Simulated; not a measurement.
MgSe (F-43m, No. 216, 2 atoms in the cell; start mp-13031; a measured phase of this formula has another space group), treated with PBEsol+SOC (plane waves, PAW).

Run with plane-wave cutoff 520 eV, 10×10×10 k mesh, Fermi–Dirac smearing 0.01 eV, PAW data made under PBE.

Cell (relaxed with PBEsol):

```cif
data_MgSe
_chemical_formula_sum 'Mg1 Se1'
_space_group_name_H-M_alt 'P 1'
_space_group_IT_number 1
_cell_length_a 4.19815
_cell_length_b 4.19815
_cell_length_c 4.19815
_cell_angle_alpha 60.000
_cell_angle_beta 60.000
_cell_angle_gamma 60.000
loop_
_space_group_symop_operation_xyz
  'x, y, z'
loop_
_atom_site_label
_atom_site_type_symbol
_atom_site_fract_x
_atom_site_fract_y
_atom_site_fract_z
_atom_site_occupancy
Mg1 Mg 0.00000 0.00000 0.00000 1
Se1 Se 0.75000 0.75000 0.75000 1
```

What does this level give for the band gap?


- band gap: 2.39 eV (direct)

Cost on a shared machine: very roughly 40 core-seconds.

A start named mp-… is a Materials Project structure, which need not be a measured phase.
